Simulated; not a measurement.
## Defect calculation: Gd_In in metastable zinc-blende InN

Method: PBE, PAW (plane waves to 420 eV). Cell and caveats: 64-site cell; 2×2×2 shifted k-points; start: the In site; no spin–orbit coupling; no Hubbard U; not converged in cell size.

Neighbours after relaxation, in Å: of the Gd atom: N 2.27, N 2.27, N 2.27, N 2.27.

| charge | moment (μB) | largest move off a lattice site (Å) |
|---|---|---|
| 0 | 7.0 | 0.08 |
